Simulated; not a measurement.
ScAl3: response to strain

The reference is ScAl₃ in the Cu3Au type structure (space group Pm-3m, No. 221; a = 4.107 Å; relaxed with 0.1 eV smearing). Axes: x, y, z lie along the cube axes.

Strains are applied to the cell and any free atomic positions relax.

Computed with plane-wave PAW DFT at the PBE level (unnamed code 420 eV), spin-orbit coupling left out.

Candidates:
(a) tensor shear ε_xy = +1.00 %
(b) tensor shear ε_xy = +1.33 %
(c) tensor shear ε_xy = +0.67 %

Notes on the quantities. energy relative to the base: free energy F.

**Question.** Order them by energy relative to the base, lowest first.

**Answer.** (c) tensor shear ε_xy = +0.67 % (+0.7 meV/atom), (a) tensor shear ε_xy = +1.00 % (+1.5 meV/atom), (b) tensor shear ε_xy = +1.33 % (+2.7 meV/atom)

Whether these cells are dynamically stable was not tested. The final runs are not spin-polarised.
